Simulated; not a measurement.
Take Ge in the diamond structure (space group Fd-3m, No. 227; a = 5.762 Å) as the base.

(Cell as relaxed with PBE.)

Levels (PAW, earlier PAW set): PBE (420 eV, without spin-orbit coupling); PBEsol (420 eV, scalar-relativistic without spin-orbit coupling).

Each level relaxes its own structure.

| base | PBE | PBEsol |
|---|---|---|
| volume per atom | 23.92 Å³ | 22.86 Å³ |
| lattice parameter a | 5.762 Å | 5.676 Å |
| band gap | zero | zero |

Now apply this change: every Ge is replaced by Ir, then cell and atoms are relaxed.

```json
[
 {"quantity": "shortest interatomic distance", "PBE": "2.411 Å", "PBEsol": "?"},
 {"quantity": "band gap", "PBE": "zero", "PBEsol": "?"}
]
```

Problem. Given the PBE results, estimate those of PBEsol.

Solution. 
- shortest interatomic distance, PBEsol: 2.384 Å
- band gap, PBEsol: zero

PBE's shortest interatomic distance lies 0.0264 Å above PBEsol's (1.1 %); the two agree on the band gap. Neither level is exact; PBEsol is the comparison here, not a measurement.

No phonon test of stability was made. As relaxed here, Ir is a hypothetical phase, not in the database extracts checked. All final runs are without spin polarisation. The zero or small gap of Ge can change with the level of theory.
